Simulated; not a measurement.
Step 2 of the relaxation of B on the C site + 1 H in diamond, charge 0: positions (Å) and forces (eV/Å). The numbers are results of PBE, PAW (plane waves to 420 eV), not measurements. 2×2×2 shifted k-points, no spin polarisation. The relaxation began from host sites, with small random moves. Other starts of this defect can end lower.

```
65
Lattice="7.1431 0.0000 0.0000 0.0000 7.1431 0.0000 0.0000 0.0000 7.1431" Properties=species:S:1:pos:R:3:forces:R:3 pbc="T T T"
B     -0.0128     0.0025    -0.0008    0.3398    0.5486    0.0771
C     -0.0120     1.8014     1.8024    0.5021   -0.8356   -0.5590
C      0.9030     0.8923     0.9047    0.6052    1.0204    0.5746
C      0.8882     2.6810     2.6685   -0.3157    0.1252    0.6479
C      1.7881    -0.0154     1.7949    0.1476    0.8783   -0.6150
C      1.8041     1.7909    -0.0073   -1.2624    0.0449    0.7751
C      2.6936     0.8972     2.6678   -0.7940   -0.5901    0.5331
C      2.6823     2.6781     0.8834   -0.3799   -0.1186    0.4909
C     -0.0136     0.0131     3.5850    0.6422   -0.1156   -1.2863
C     -0.0081     1.8009     5.3535   -0.4907   -0.1659   -0.0634
C      0.8722     0.8887     4.4488    0.4203    0.5653    0.7169
C      0.8712     2.6932     6.2482    1.3141   -0.7965   -0.5421
C      1.7602    -0.0034     5.3422    1.0891    0.4189    0.0043
C      1.7787     1.7851     3.5744    0.0029   -0.1220   -0.4050
C      2.6675     0.9141     6.2579    0.0975   -1.0537   -0.5294
C      2.6646     2.6767     4.4688    0.1349    0.1186   -0.1135
C      0.0228     3.5606    -0.0313   -1.2565    0.7693    1.5503
C      0.0208     5.3744     1.7979   -1.0318   -1.0609   -0.8752
C      0.9124     4.4702     0.8797   -0.6548   -0.3930    0.6093
C      0.8890     6.2532     2.6575    0.5436    0.0652    1.3440
C      1.7832     3.5618     1.7949    0.0894    0.3036   -0.7629
C      1.8018     5.3456     0.0190   -0.2293    0.2434   -1.4820
C      2.6774     4.4592     2.6690    0.2260   -0.0581    0.2677
C      2.6843     6.2235     0.8921   -0.0494    0.9548    0.0743
C     -0.0103     3.5885     3.5682    0.1480   -0.9659   -0.1277
C      0.0035     5.3502     5.3239    0.9752   -0.4225    0.1848
C      0.9000     4.4396     4.4463   -0.0808    0.9637    0.0327
C      0.9218     6.2687     6.2334    0.1375   -1.9810   -0.4398
C      1.7850     3.5854     5.3540   -0.4250   -0.8057   -0.1070
C      1.8123     5.3599     3.5703   -1.3478   -0.3653   -0.5982
C      2.6765     4.4426     6.2407    0.1238    1.0583    0.3581
C      2.6701     6.2441     4.4447    0.4147    0.5556    0.4431
C      3.5777    -0.0021     0.0073   -0.6589    0.4934    0.0093
C      3.5599     1.7823     1.7895    0.3963    0.3596   -0.4189
C      4.4505     0.9059     0.9010    0.7251   -0.3682    0.0038
C      4.4554     2.6743     2.6792    0.1268    0.1048    0.1576
C      5.3636     0.0083     1.8082   -0.5849   -0.4712   -0.8341
C      5.3643     1.8143     0.0031   -1.2725   -0.7635    0.0557
C      6.2380     0.8963     2.6914    0.1500    0.2078    0.0841
C      6.2277     2.6608     0.8966    1.2060    1.2389   -0.0031
C      3.5772    -0.0108     3.5519   -0.4096    0.3906    0.4735
C      3.5457     1.7886     5.3664    0.8309   -0.0239   -0.3503
C      4.4524     0.8941     4.4501   -0.5590   -0.2473    0.5085
C      4.4624     2.6900     6.2566   -0.3660   -0.1663   -0.0968
C      5.3285     0.0210     5.3735    0.3608    0.7220   -1.1260
C      5.3395     1.7792     3.5878    0.2786    0.4710   -0.5049
C      6.2200     0.9349     6.2601   -0.0819    0.3685   -1.2702
C      6.2279     2.6920     4.4698    0.7901   -0.3864   -0.3982
C      3.5462     3.5594     0.0027    1.1178    0.5341   -0.1290
C      3.5703     5.3531     1.7724    0.0208   -0.1056    0.5416
C      4.4533     4.4744     0.9029   -0.2408   -1.1695   -0.3342
C      4.4534     6.2369     2.6749    0.3964    0.5588   -0.0617
C      5.3647     3.5783     1.7932   -0.6438   -0.4898   -0.4327
C      5.3354     5.3227     0.0228    0.1444    1.0451    0.0624
C      6.2424     4.4516     2.6736    0.6300    0.9350    0.1916
C      6.2545     6.2479     0.9061   -1.3292   -1.1435    1.2457
C      3.5693     3.5673     3.5696   -0.1859   -0.0265   -0.0578
C      3.5703     5.3611     5.3367   -0.1608   -0.0782    0.7029
C      4.4583     4.4633     4.4570    0.1637    0.1289    0.1224
C      4.4529     6.2805     6.2514   -0.4926   -1.4743    0.0281
C      5.3559     3.5687     5.3481   -0.7104    0.3716    0.3212
C      5.3407     5.3529     3.5618    0.5792   -0.0011   -0.0168
C      6.2302     4.4541     6.2467    0.5714   -0.4284   -0.1250
C      6.2825     6.2581     4.4289   -1.8617   -0.4519    0.5970
H     -0.8151    -0.8727    -0.9374    1.4341    1.0820    0.8768
```

The cell's energy here lies 2.45 eV above the relaxed end, reached after 13 steps.
